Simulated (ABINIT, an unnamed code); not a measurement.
An unnamed-code input for a self-consistent single point of ScAg₄ (I4/m, 5 atoms in the cell) (DFT, LDA (PW92), plane waves, PAW files made with PBE):

Unnamed-code input:
```yaml
crystal:
  lattice:
    - [-3.30061000, 3.30061000, 2.04162500]
    - [3.30061000, -3.30061000, 2.04162500]
    - [3.30061000, 3.30061000, -2.04162500]
  atoms:
    - { symbol: Sc, position: [0.00000000, 0.00000000, 0.00000000] }
    - { symbol: Ag, position: [0.19961000, 0.59963000, 0.79924000] }
    - { symbol: Ag, position: [0.80039000, 0.40037000, 0.20076000] }
    - { symbol: Ag, position: [0.59963000, 0.80039000, 0.40002000] }
    - { symbol: Ag, position: [0.40037000, 0.19961000, 0.59998000] }
kpoints:
  mp_grid:
    grid: [6, 6, 6]
hamiltonian:
  xc: lda
  pseudopotentials:
    paw: { folder: ./paw }
    kind: paw
scf:
  occupations:
    method: fermi_dirac
    width: 0.1
output:
  forces: true
  eigenvalues: true
  stress: true
```

Problem. Write the same calculation as an input for ABINIT.

Solution. This is the input that was run; spellings and numerical settings could be chosen otherwise.

```
# ScAg4, PseudoDojo nc-sr-04 LDA standard
pp_dirpath "./"
pseudos "Sc.upf, Ag.upf"
acell 3*1.0
rprim
        -6.2372489442    6.2372489442    3.8581120992
         6.2372489442   -6.2372489442    3.8581120992
         6.2372489442    6.2372489442   -3.8581120992
natom 5
ntypat 2
znucl 21 47
typat 1 2 2 2 2
xred
         0.0000000000    0.0000000000    0.0000000000
         0.1996100000    0.5996300000    0.7992400000
         0.8003900000    0.4003700000    0.2007600000
         0.5996300000    0.8003900000    0.4000200000
         0.4003700000    0.1996100000    0.5999800000
ecut 43
occopt 3
tsmear 0.00367493
nband 55
kptopt 1
ngkpt 6 6 6
nshiftk 1
shiftk 0 0 0
nstep 50
tolvrs 1.0e-10
prtwf 0
prtden 0
enunit 2
```

Basis settings and potentials, where a program has them, do not carry over. This input uses DFT, LDA (PW92), plane waves, norm-conserving pseudopotentials (PseudoDojo nc-sr-04 LDA standard). LDA parametrisations can differ slightly between programs. Both were run: pressure -7.78 GPa in the unnamed code and -7.79 in ABINIT; largest force 0.004 eV/Å in the unnamed code and 0.004 in ABINIT. The unnamed code's pressure is the one without its finite-basis correction.

On the unnamed code: the starting cell comes from a database of computed structures (which also holds hypothetical and non-ambient phases and stackings), without a prior relaxation at this level. With a pressure of about -8 GPa the cell is away from its equilibrium volume at this level.

On ABINIT: the starting cell comes from a database of computed structures (which also holds hypothetical and non-ambient phases and stackings), without a prior relaxation at this level. With a pressure of about -8 GPa the cell is away from its equilibrium volume at this level.
